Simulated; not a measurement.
**LaBi: pressure series**

Take LaBi in the rock salt structure (space group Fm-3m, No. 225; a = 6.662 Å) as the base.

Cell and atoms are relaxed at each pressure.

Level of theory: r2SCAN, no SOC.

| pressure (GPa) | volume per atom (Å³/atom) |
|---|---|
| -2 | 38.598 |
| 0 | 36.964 |
| 1.8 | 35.755 |
| 4.2 | 34.416 |
| 9 | 32.313 |
| 18 | 29.553 |
| 30 | 27.060 |
| 45 | ? |
| 60 | 23.292 |

**Question.** Fit the third-order Birch–Murnaghan form P(V) = (3B₀/2)[(V₀/V)^(7/3) − (V₀/V)^(5/3)]·[1 + (3/4)(B₀′ − 4)((V₀/V)^(2/3) − 1)] (squares taken in P) to the rows shown and predict the withheld row.

**Answer.** Least squares on the printed values gives V₀ = 36.959 Å³/atom, B₀ = 51.4 GPa, B₀′ = 4.0; this predicts 24.884 Å³/atom, and the run gives 24.888 Å³/atom, 0.004 higher.

Load acts through the strain it causes; cell and atoms are relaxed under it. No phonon test of stability was made. No other phases were tried under pressure.
